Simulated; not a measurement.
Cell of (BaO)6/(KF)6 rock salt (001) superlattice on KF, with its geometry taken from a PBE run:

```
CELL_PARAMETERS angstrom
      3.83252     0.00000     0.00000
      0.00000     3.83252     0.00000
      0.00000     0.00000    33.48234
ATOMIC_POSITIONS crystal
  Ba 0.00000 0.00000 0.00186
  O  0.50000 0.50000 0.00427
  Ba 0.50000 0.50000 0.08603
  O  0.00000 0.00000 0.08417
  Ba 0.00000 0.00000 0.17196
  O  0.50000 0.50000 0.17336
  Ba 0.50000 0.50000 0.25676
  O  0.00000 0.00000 0.25536
  Ba 0.00000 0.00000 0.34269
  O  0.50000 0.50000 0.34455
  Ba 0.50000 0.50000 0.42687
  O  0.00000 0.00000 0.42445
  K  0.00000 0.00000 0.51154
  F  0.50000 0.50000 0.51185
  K  0.50000 0.50000 0.59297
  F  0.00000 0.00000 0.59295
  K  0.00000 0.00000 0.67389
  F  0.50000 0.50000 0.67388
  K  0.50000 0.50000 0.75484
  F  0.00000 0.00000 0.75484
  K  0.00000 0.00000 0.83575
  F  0.50000 0.50000 0.83577
  K  0.50000 0.50000 0.91718
  F  0.00000 0.00000 0.91687
```

The numbers are results of HSE06 (plane waves to 420 eV, PAW), not measurements. No spin–orbit coupling. Its k-point mesh 5×5×1, Fermi–Dirac width 0.01 eV. HSE06 ran on meshes of its own (5×5×1); its edges and gaps are taken over the mesh and over extra points off it, mostly where PBE has its edges.

Give the plane-averaged electrostatic potential energy of an electron along the normal (the smooth PAW potential), about its mean over the cell.


| z (Å) | V (eV) |
|---|---|
| 0.000 | -7.67 |
| 0.298 | -7.08 |
| 0.595 | -3.23 |
| 0.893 | 1.48 |
| 1.190 | 4.04 |
| 1.339 | 4.55 |
| 1.637 | 4.48 |
| 1.935 | 2.72 |
| 2.232 | -1.09 |
| 2.530 | -5.70 |
| 2.827 | -7.86 |
| 3.125 | -6.25 |
| 3.423 | -2.11 |
| 3.571 | -0.10 |
| 3.869 | 2.85 |
| 4.167 | 4.25 |
| 4.464 | 4.26 |
| 4.762 | 2.88 |
| 5.060 | -0.07 |
| 5.357 | -4.44 |
| 5.655 | -7.58 |
| 5.952 | -7.29 |
| 6.101 | -5.77 |
| 6.399 | -1.18 |
| 6.696 | 2.57 |
| 6.994 | 4.38 |
| 7.292 | 4.53 |
| 7.589 | 3.17 |
| 7.887 | -0.09 |
| 8.185 | -4.85 |
| 8.333 | -6.68 |
| 8.631 | -7.86 |
| 8.929 | -5.37 |
| 9.226 | -0.96 |
| 9.524 | 2.29 |
| 9.821 | 4.10 |
| 10.119 | 4.34 |
| 10.417 | 3.34 |
| 10.714 | 0.66 |
| 10.863 | -1.11 |
| 11.161 | -5.45 |
| 11.458 | -7.82 |
| 11.756 | -6.50 |
| 12.054 | -2.27 |
| 12.351 | 2.05 |
| 12.649 | 4.26 |
| 12.947 | 4.65 |
| 13.095 | 4.34 |
| 13.393 | 2.24 |
| 13.691 | -2.07 |
| 13.988 | -6.40 |
| 14.286 | -7.88 |
| 14.583 | -5.66 |
| 14.881 | -1.37 |
| 15.179 | 1.95 |
| 15.476 | 4.05 |
| 15.625 | 4.47 |
| 15.923 | 4.66 |
| 16.220 | 4.00 |
| 16.518 | 1.33 |
| 16.816 | -3.29 |
| 17.113 | -5.39 |
| 17.411 | -3.75 |
| 17.708 | 0.78 |
| 17.857 | 2.84 |
| 18.155 | 4.52 |
| 18.452 | 4.90 |
| 18.750 | 4.70 |
| 19.048 | 3.53 |
| 19.345 | -0.33 |
| 19.643 | -4.42 |
| 19.941 | -5.20 |
| 20.238 | -2.31 |
| 20.387 | 0.08 |
| 20.685 | 3.68 |
| 20.982 | 4.73 |
| 21.280 | 4.87 |
| 21.578 | 4.40 |
| 21.875 | 2.42 |
| 22.173 | -2.22 |
| 22.470 | -5.18 |
| 22.619 | -5.30 |
| 22.917 | -2.75 |
| 23.214 | 1.94 |
| 23.512 | 4.26 |
| 23.810 | 4.84 |
| 24.107 | 4.77 |
| 24.405 | 3.89 |
| 24.703 | 0.71 |
| 25.000 | -3.77 |
| 25.149 | -5.04 |
| 25.447 | -4.73 |
| 25.744 | -0.97 |
| 26.042 | 3.23 |
| 26.339 | 4.62 |
| 26.637 | 4.88 |
| 26.935 | 4.58 |
| 27.232 | 3.08 |
| 27.381 | 1.21 |
| 27.679 | -3.40 |
| 27.976 | -5.36 |
| 28.274 | -3.57 |
| 28.572 | 1.00 |
| 28.869 | 3.99 |
| 29.167 | 4.80 |
| 29.464 | 4.85 |
| 29.762 | 4.25 |
| 29.911 | 3.45 |
| 30.209 | -0.57 |
| 30.506 | -4.56 |
| 30.804 | -5.20 |
| 31.101 | -2.18 |
| 31.399 | 2.40 |
| 31.697 | 4.30 |
| 31.994 | 4.68 |
| 32.143 | 4.58 |
| 32.441 | 3.67 |
| 32.738 | 1.14 |
| 33.036 | -2.55 |
| 33.334 | -6.54 |
